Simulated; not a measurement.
Consider CsPbCl$_{3}$ in the cubic perovskite structure (space group Pm-3m, No. 221; a = 5.7357 Å). Axes: x, y, z lie along the cube axes.

Level of theory: PBE (plane waves to 420 eV, PAW, scalar-relativistic without spin-orbit coupling), earlier PAW set.

Before the change:

* **Band gap**: 2.22 eV

Perturbation: a pure shear with ε_xz = ε_zx = -0.0132, atoms relaxed at fixed cell.

**Question.** What does the calculation give for the stress after the change?

**Answer.** The stress (xx, yy, zz, yz, xz, xy; compression positive) is (0.00, 0.00, 0.00, 0.00, 0.14, 0.00) GPa.

**Question.** Estimate the effect on the energy relative to the base.

**Answer.** The energy grows by 0.4 meV/atom.

**Question.** What does the calculation give for the band gap after the change?

**Answer.** The band gap drops by 0.05 eV, from 2.22 eV to 2.17 eV.

Spin-orbit coupling, missing from the scalar runs, can matter with Pb. The cells carry an imposed strain or load. No phonon test of stability was made. Many cubic perovskites are stable only at high temperature; tilts and polar distortions were not tested. This is not the structure that CsPbCl3 has at room temperature and ambient pressure.

The program is a quantum-chemistry and plane-wave code.
